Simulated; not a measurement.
# A cell of 52 Å² of the (111) surface of silicon (Cl on every top atom; a constructed slab, bottom: F on every bottom atom), relaxed from a rattled start

Computed with PBE (plane waves to 420 eV, PAW).

Slab: 40 atoms, 14.0 Å thick at the start with caps and adatoms (thin: gaps and levels are the slab's own); k 3x3x1, smearing 0.01 eV, dipole-corrected; 20 atoms held, the rest relaxed; no symmetry held; no spin, no spin-orbit, no U.

| Item | Result |
|---|---|
| gap of the slab on its k-mesh | 0.82 eV |
| highest filled level below the top vacuum level | 5.67 eV |
| energy released by relaxation from the rattled start (set by the size of the random displacements, not a surface property) | 0.62 eV |
| energy gained against the symmetric supercell with the same Cl and F caps | 0.000 eV |
